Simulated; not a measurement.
rock salt PbSe, (001) cell, strained to PbS +2.0% (held in plane at the lattice of PbS strained by +2 %): strain -1.41 and -1.41 % in plane, +0.29 % along the normal after relaxing.

```yaml
crystal:
  lattice:
    - [4.33438, 0.00000, 0.00000]
    - [0.00000, 4.33438, 0.00000]
    - [0.00000, 0.00000, 6.23530]
  atoms:
    - { symbol: Pb, position: [0.00000, 0.00000, 0.00000] }
    - { symbol: Se, position: [0.50000, 0.50000, 0.00000] }
    - { symbol: Pb, position: [0.50000, 0.50000, 0.50000] }
    - { symbol: Se, position: [0.00000, 0.00000, 0.50000] }
```

Levels used, each named beside its values: PBE (plane waves to 420 eV, PAW); r2SCAN (plane waves to 500 eV, PAW); PBE with spin-orbit coupling (plane waves to 420 eV, PAW); HSE06 (plane waves to 420 eV, PAW); HSE06 with spin-orbit coupling (plane waves to 420 eV, PAW). Geometries and values that name no level are of the first. Values not marked SOC have no spin–orbit coupling. Its k-point mesh 7×7×5, Fermi–Dirac width 0.01 eV. HSE06 ran on meshes of its own (5×5×3, 4×4×3); its edges and gaps are taken over the mesh and over extra points off it, mostly where PBE has its edges.

All levels ran on one geometry.

```tsv
level	mesh	gap (eV)	valence edge over the mean potential (eV)	conduction edge (eV)
PBE	7×7×5	0.35	3.05	3.40
r2SCAN	7×7×5	0.64	2.90	3.54
HSE06	5×5×3	0.75	2.78	3.53
PBE+SOC	7×7×5	0.14	2.91	3.05
HSE06+SOC	4×4×3	0.19	2.80	2.98
```
